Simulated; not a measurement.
Start of a relaxation of (MgO)6/(ZnO)6 wurtzite (0001) superlattice on GaN +3.0% (MgO held in this type, which need not be the stable form):

```
CELL_PARAMETERS angstrom
      3.31469     0.00000     0.00000
     -1.65734     2.87060     0.00000
      0.00000     0.00000    31.20045
ATOMIC_POSITIONS crystal
  Mg 0.33333 0.66667 0.00000
  O  0.33333 0.66667 0.06166
  Mg 0.66667 0.33333 0.08199
  O  0.66667 0.33333 0.14365
  Mg 0.33333 0.66667 0.16399
  O  0.33333 0.66667 0.22565
  Mg 0.66667 0.33333 0.24598
  O  0.66667 0.33333 0.30764
  Mg 0.33333 0.66667 0.32797
  O  0.33333 0.66667 0.38963
  Mg 0.66667 0.33333 0.40997
  O  0.66667 0.33333 0.47163
  Zn 0.33333 0.66667 0.49263
  O  0.33333 0.66667 0.55630
  Zn 0.66667 0.33333 0.57730
  O  0.66667 0.33333 0.64097
  Zn 0.33333 0.66667 0.66197
  O  0.33333 0.66667 0.72565
  Zn 0.66667 0.33333 0.74665
  O  0.66667 0.33333 0.81032
  Zn 0.33333 0.66667 0.83132
  O  0.33333 0.66667 0.89499
  Zn 0.66667 0.33333 0.91599
  O  0.66667 0.33333 0.97967
```

The numbers are results of PBE (plane waves to 420 eV, PAW), not measurements. No spin–orbit coupling. Its k-point mesh 9×9×1, Fermi–Dirac width 0.01 eV.

Held fixed: cell quantities a, b, angles; free forces relaxed under 0.02 eV/Å.

What does it relax into, and how much energy is released?

The energy falls by 0.185 eV, and the end has space group P3m1, which the start had and the run cannot lower.

```
CELL_PARAMETERS angstrom
      3.31469     0.00000     0.00000
     -1.65734     2.87060     0.00000
      0.00000     0.00000    31.11382
ATOMIC_POSITIONS crystal
  Mg 0.33333 0.66667 0.99630
  O  0.33333 0.66667 0.06070
  Mg 0.66667 0.33333 0.07903
  O  0.66667 0.33333 0.14335
  Mg 0.33333 0.66667 0.16168
  O  0.33333 0.66667 0.22600
  Mg 0.66667 0.33333 0.24434
  O  0.66667 0.33333 0.30866
  Mg 0.33333 0.66667 0.32701
  O  0.33333 0.66667 0.39132
  Mg 0.66667 0.33333 0.40990
  O  0.66667 0.33333 0.47452
  Zn 0.33333 0.66667 0.49416
  O  0.33333 0.66667 0.55908
  Zn 0.66667 0.33333 0.57814
  O  0.66667 0.33333 0.64315
  Zn 0.33333 0.66667 0.66221
  O  0.33333 0.66667 0.72724
  Zn 0.66667 0.33333 0.74627
  O  0.66667 0.33333 0.81131
  Zn 0.33333 0.66667 0.83030
  O  0.33333 0.66667 0.89536
  Zn 0.66667 0.33333 0.91437
  O  0.66667 0.33333 0.97912
```
